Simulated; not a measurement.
Bi2Se3, pressure series

Base system: Bi$_{2}$Se$_{3}$ in the Bi2Te3 type structure (space group R-3m, No. 166; a = 4.1446 Å, c = 29.2658 Å (hexagonal axes)).

Cell and atoms are relaxed at each pressure.

Calculations: unnamed code, r2SCAN+rVV10, PAW, cutoff 500 eV, without spin-orbit coupling.

| variant | band gap | c/a ratio | electron mass |
|---|---|---|---|
| base | 0.60 eV | 7.061 | 0.45 mₑ along c, 0.11 mₑ across (at Γ) |
| pressure 0.3 GPa | 0.56 eV | 7.038 | 0.41 mₑ along c, 0.11 mₑ across (at Γ) |
| pressure 0.7 GPa | 0.52 eV | … | 0.35 mₑ along c, 0.11 mₑ across (at Γ) |
| pressure 1.5 GPa | 0.45 eV | 6.945 | 0.27 mₑ along c, 0.11 mₑ across (at Γ) |
| pressure 3 GPa | 0.36 eV | 6.884 | 0.19 mₑ along c, 0.11 mₑ across (at Γ) |
| pressure 5 GPa | … | 6.839 | 0.13 mₑ along c, 0.11 mₑ across (at Γ) |
| pressure 7.5 GPa | 0.22 eV | 6.815 | 0.084 mₑ along c, 0.11 mₑ across (at Γ) |
| pressure 10 GPa | 0.17 eV | 6.810 | 0.058 mₑ along c, 0.10 mₑ across (at Γ) |

Task: Some entries are withheld; estimate them.

Result: 
- pressure 0.7 GPa, c/a ratio: 6.997
- pressure 5 GPa, band gap: 0.29 eV

Spin-orbit coupling, left out here, inverts the band edges of Bi2Se3 at Γ and makes it a topological insulator. The gaps and masses, and their trends with pressure, are therefore those of the uninverted bands without the coupling, not of the real material. Load acts through the strain it causes; cell and atoms are relaxed under it. Masses are band curvatures over ±0.01 Å⁻¹ around the edge. No phonon test of stability was made. Competing high-pressure phases were not computed.
